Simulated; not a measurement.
System: SiF4 (I-43m, No. 217, 5 atoms in the cell). Method: G0W0@HSE06 (hard PAW, contour deformation).

The same calculation (at the measured cell, 16.264 Å³/atom) with different numerical settings; throughout: k mesh 2×2×2:

```csv
run,response cutoff (eV),empty bands,quasiparticle gap on the mesh (eV),quasiparticle gap at Γ (eV)
1,100,339,13.851,14.523
2,150,623,13.989,14.653
3,200,960,14.131,14.785
4,250,1341,14.242,14.888
5,300,1763,14.321,14.960
```

In the column quasiparticle gap on the mesh (eV) the first row differs from the last by -0.470 and the next to last by -0.079.

The last row is no converged limit: other settings stay fixed.

Note: GW on a hybrid start was not checked against another program.

The program is an electronic-structure code.
